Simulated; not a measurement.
Response to strain in PtS2

The reference is PtS₂ in the CdI2 type structure (space group P-3m1, No. 164; layered; relaxed with 0.1 eV smearing).

```
CELL_PARAMETERS angstrom
      3.55954     0.00000     0.00000
     -1.77977     3.08266     0.00000
      0.00000     0.00000     4.38228
ATOMIC_POSITIONS crystal
  Pt 0.00000 0.00000 0.00000
  S  0.66667 0.33333 0.27136
  S  0.33333 0.66667 0.72864
```

Cartesian axes are those of the cell as printed.

Strains are applied to the cell and any free atomic positions relax; under biaxial strain the out-of-plane vector relaxes too.

Calculations: PBEsol-D3(BJ) (PAW; 420 eV plane waves; scalar-relativistic without spin-orbit coupling).

Notes on the quantities. energy relative to the base: free energy F; pressure: mean of the normal stresses, compression positive.

```json
[
 {"variant": "base", "energy relative to the base": "0 meV/atom", "volume per atom": "16.03 Å³", "pressure": "0.0 GPa"},
 {"variant": "biaxial strain −1.41 %, plane normal [001], relaxed out of plane", "energy relative to the base": "–", "volume per atom": "15.84 Å³", "pressure": "2.8 GPa"},
 {"variant": "isotropic strain −0.31 %", "energy relative to the base": "+0.5 meV/atom", "volume per atom": "15.88 Å³", "pressure": "1.0 GPa"},
 {"variant": "isotropic strain +0.46 %", "energy relative to the base": "+1.0 meV/atom", "volume per atom": "16.25 Å³", "pressure": "-1.4 GPa"},
 {"variant": "uniaxial strain ε_xx = −0.68 %", "energy relative to the base": "+0.6 meV/atom", "volume per atom": "15.92 Å³", "pressure": "0.9 GPa"},
 {"variant": "uniaxial strain ε_zz = +4.35 %", "energy relative to the base": "+6.4 meV/atom", "volume per atom": "16.73 Å³", "pressure": "-2.0 GPa"}
]
```

PBEsol-D3(BJ) pulls the layers of PtS₂ much too close together: the c axis here is far shorter than the measured one, so the responses, above all those along z, are those of this compressed structure and not of the real crystal. No phonon test of stability was made. All final runs are without spin polarisation.
